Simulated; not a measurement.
**KCl, response to strain**

Take KCl in the rock salt structure (space group Fm-3m, No. 225; a = 6.2427 Å) as the base. Axes: x, y, z lie along the cube axes.

Strains are applied to the cell and any free atomic positions relax; under biaxial strain the out-of-plane vector relaxes too.

Level of theory: PBEsol, PAW, 420 eV (no spin-orbit coupling).

| biaxial strain, plane normal [001], relaxed out of plane (%) | out-of-plane strain (%) |
|---|---|
| -3 | 0.89 |
| -2.5 | 0.75 |
| -2 | 0.60 |
| -1.5 | 0.45 |
| -1 | 0.31 |
| -0.5 | ? |
| 0 | 0.00 |

### Question
Fit ε⊥ = −νε + γε² (strains in %) to the rows shown and predict the withheld row.

### Answer
Least squares on the printed values gives ν = 0.31 (the biaxial Poisson response) and γ = -0.004 (largest residual 0.01 %); this predicts 0.15 %, and the run gives 0.16 %, in agreement.

Stability against distortions was not tested.
